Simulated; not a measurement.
We look at the formation energy of the neutral V_P in BP (zinc blende, F-43m). Reaction: 32 BP (zinc blende) → cell A + P (black phosphorus).

Cell A: a supercell of 64 sites of BP (zinc blende, F-43m) with one empty P site amid 4 B; an odd number of electrons; spin state with PBE: net moment 0.9 μB a cell, k-point mesh 3×3×3.
```
CELL_PARAMETERS angstrom
      9.01473     0.00000     0.00000
      0.00000     9.01473     0.00000
      0.00000     0.00000     9.01473
ATOMIC_POSITIONS crystal
  B  0.00018 0.00018 0.99987
  B  0.99362 0.25638 0.24362
  B  0.25638 0.99362 0.24362
  B  0.24982 0.24982 0.99987
  P  0.12611 0.37304 0.12696
  P  0.37304 0.12611 0.12696
  P  0.37304 0.37304 0.37389
  B  0.99362 0.99362 0.50638
  B  0.00018 0.24982 0.75013
  B  0.24982 0.00018 0.75013
  B  0.25638 0.25638 0.50638
  P  0.12500 0.12500 0.87500
  P  0.12389 0.37304 0.62304
  P  0.37304 0.12389 0.62304
  P  0.37467 0.37467 0.87469
  B  0.00025 0.49974 0.00026
  B  0.00018 0.74987 0.25018
  B  0.24982 0.50013 0.25018
  B  0.24975 0.75026 0.00026
  P  0.12500 0.62500 0.37500
  P  0.12389 0.87696 0.12696
  P  0.37467 0.62531 0.12533
  P  0.37304 0.87696 0.37611
  B  0.00018 0.50013 0.49982
  B  0.00025 0.75026 0.74974
  B  0.24975 0.49974 0.74974
  B  0.24982 0.74987 0.49982
  P  0.12500 0.62500 0.87500
  P  0.12611 0.87696 0.62304
  P  0.37467 0.62469 0.62467
  P  0.37467 0.87533 0.87531
  B  0.49974 0.00025 0.00026
  B  0.50013 0.24982 0.25018
  B  0.74987 0.00018 0.25018
  B  0.75026 0.24975 0.00026
  P  0.62500 0.12500 0.37500
  P  0.62531 0.37467 0.12533
  P  0.87696 0.12389 0.12696
  P  0.87696 0.37304 0.37611
  B  0.50013 0.00018 0.49982
  B  0.49974 0.24975 0.74974
  B  0.75026 0.00025 0.74974
  B  0.74987 0.24982 0.49982
  P  0.62500 0.12500 0.87500
  P  0.62469 0.37467 0.62467
  P  0.87696 0.12611 0.62304
  P  0.87533 0.37467 0.87531
  B  0.49992 0.49992 0.00008
  B  0.49974 0.75026 0.25025
  B  0.75026 0.49974 0.25025
  B  0.75008 0.75008 0.00008
  P  0.62500 0.62500 0.37500
  P  0.62469 0.87533 0.12533
  P  0.87533 0.62469 0.12533
  P  0.87696 0.87696 0.37389
  B  0.49974 0.49974 0.49975
  B  0.49992 0.75008 0.74992
  B  0.75008 0.49992 0.74992
  B  0.75026 0.75026 0.49975
  P  0.62500 0.62500 0.87500
  P  0.62531 0.87533 0.62467
  P  0.87533 0.62531 0.62467
  P  0.87533 0.87533 0.87469
```

Reference: P (black phosphorus, Cmce), 4 atoms in the cell, k-point mesh 10×8×10 on the run's own vectors. Conventional cell: a = 3.3227 Å, b = 10.1944 Å, c = 4.1607 Å, α = β = γ = 90.00°.

Reference: BP (zinc blende, F-43m), 64 atoms in the cell, the relaxed perfect crystal repeated, atoms not moved again, k-point mesh 3×3×3 on the run's own vectors.

Computed with an electronic-structure code (plane waves, PAW), the program's default PAW set, cutoff 420 eV, 500 eV for r2SCAN. The structures are at rest with PBE+D3(BJ), within the held lattices; other levels are single points on them. HSE06 runs on coarser k-point meshes, mended by the PBE difference between the two meshes. Some cells are metallic or hold partly filled levels, where a hybrid on a coarse mesh is less sure. Neutral cells; Fermi-Dirac smearing of at most 0.05 eV in the solids, energies taken to zero width. The lattices are those relaxed with PBE+D3(BJ), so at other levels the solids can be strained, which adds to the spread. Larger cells are relaxed from a start prepared with the learned potential CHGNet, on a coarser mesh till forces fall under 0.03 eV/Å, which some starts already meet. A dispersion term (D3(BJ), or D4 for r2SCAN) was computed beside these levels and is taken off wherever the name lacks it. Nuclei at rest; no vibrational terms. The vacancy in cell A keeps its full tetrahedral symmetry (P-43m), though with an odd electron in a degenerate level a Jahn-Teller distortion could lower its energy. No structure search was made; lower ones may exist. No search over spin orders was made beyond those shown. Values are for these cell sizes. The state moves with the level: A has a net moment of 0.5 μB with HSE06 and 0.9 μB with PBE. Mesh and cell size may move defect energies by 0.1 eV or more. The value holds for the reservoirs listed; other chemical potentials shift it.

Question: Predict the value from PBE.

Answer: 5.67 eV, for 32 BP (zinc blende) → cell A + P (black phosphorus).

Question: How does the value move with the functional?

Answer: 
```tsv
Method	value (eV)	less PBE
PBE+D3(BJ)	6.07	0.40
r2SCAN	5.97	0.30
HSE06	6.58	0.91
```

The levels shown span 0.91 eV, from PBE (5.67) to HSE06 (6.58).

The program is a quantum-chemistry and plane-wave code.
